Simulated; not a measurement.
Start of a relaxation of (Ga,Zn)(P,S) alloy cell Ga7ZnP7S (zinc blende start), prepared with a machine-learned potential:

```yaml
crystal:
  lattice:
    - [0.00057, 5.50017, 5.50017]
    - [5.50017, 0.00057, 5.50017]
    - [5.50017, 5.50017, 0.00057]
  atoms:
    - { symbol: Ga, position: [0.99751, 0.99751, 0.00119] }
    - { symbol: Ga, position: [0.00064, 0.00064, 0.50064] }
    - { symbol: Ga, position: [0.00727, 0.49929, 0.99929] }
    - { symbol: Ga, position: [0.99751, 0.50119, 0.49751] }
    - { symbol: Ga, position: [0.49929, 0.00727, 0.99929] }
    - { symbol: Ga, position: [0.50119, 0.99751, 0.49751] }
    - { symbol: Zn, position: [0.49697, 0.49697, 0.99697] }
    - { symbol: Ga, position: [0.49929, 0.49929, 0.50727] }
    - { symbol: P, position: [0.12522, 0.12522, 0.12500] }
    - { symbol: P, position: [0.12492, 0.12492, 0.62492] }
    - { symbol: P, position: [0.12662, 0.62380, 0.12380] }
    - { symbol: P, position: [0.12522, 0.62500, 0.62522] }
    - { symbol: P, position: [0.62380, 0.12662, 0.12380] }
    - { symbol: P, position: [0.62500, 0.12522, 0.62522] }
    - { symbol: S, position: [0.62576, 0.62576, 0.12576] }
    - { symbol: P, position: [0.62380, 0.62380, 0.62662] }
```

These are PBE (plane waves to 420 eV, PAW) values and carry that method's errors. No spin–orbit coupling. Its k-point mesh 4×4×4, Fermi–Dirac width 0.01 eV.

Held fixed: nothing of the cell; free forces relaxed under 0.03 eV/Å.

**Question.** What does it relax into, and how much energy is released?

**Answer.** The energy falls by 0.052 eV, and the end has space group R3m, which the start had and the run cannot lower.

```yaml
crystal:
  lattice:
    - [-0.00881, 5.49903, 5.49903]
    - [5.49903, -0.00881, 5.49903]
    - [5.49903, 5.49903, -0.00881]
  atoms:
    - { symbol: Ga, position: [0.99636, 0.99636, 0.00013] }
    - { symbol: Ga, position: [0.00105, 0.00105, 0.50105] }
    - { symbol: Ga, position: [0.01109, 0.49889, 0.99889] }
    - { symbol: Ga, position: [0.99636, 0.50013, 0.49636] }
    - { symbol: Ga, position: [0.49889, 0.01109, 0.99889] }
    - { symbol: Ga, position: [0.50013, 0.99636, 0.49636] }
    - { symbol: Zn, position: [0.49637, 0.49637, 0.99637] }
    - { symbol: Ga, position: [0.49889, 0.49889, 0.51109] }
    - { symbol: P, position: [0.12265, 0.12265, 0.12553] }
    - { symbol: P, position: [0.12553, 0.12553, 0.62553] }
    - { symbol: P, position: [0.12736, 0.62563, 0.12563] }
    - { symbol: P, position: [0.12265, 0.62553, 0.62265] }
    - { symbol: P, position: [0.62563, 0.12736, 0.12563] }
    - { symbol: P, position: [0.62553, 0.12265, 0.62265] }
    - { symbol: S, position: [0.62587, 0.62587, 0.12587] }
    - { symbol: P, position: [0.62563, 0.62563, 0.62736] }
```
